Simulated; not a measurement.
Consider the following.

End structure of a thin layer of composition GeP3 (8 atoms a cell, 1.2 Å from the lowest to the highest atom), a constructed model, named by its composition alone, at the in-plane lattice given:

```
CELL_PARAMETERS angstrom
      7.05000     0.00000     0.00000
     -3.52500     6.10548     0.00000
      0.00000     0.00000    25.00000
ATOMIC_POSITIONS crystal
  Ge 0.00000 0.00000 0.33056
  P  0.97419 0.48709 0.32083
  P  0.51291 0.48709 0.32083
  P  0.51291 0.02581 0.32083
  P  0.82043 0.17957 0.37029
  P  0.35915 0.17957 0.37029
  P  0.82043 0.64085 0.37029
  Ge 0.33333 0.66667 0.36056
```

Set-up: 8 atoms; mesh 3x3x1; 0.025 eV smearing; dipole correction on; all atoms relaxed; start symmetry kept, larger cells not searched; no spin, no spin-orbit, no U. The slab shows no gap on its mesh.

Q: Estimate the work function of the top face that the program with PBE with D3(BJ) dispersion returns for this input.

A: 4.87 eV
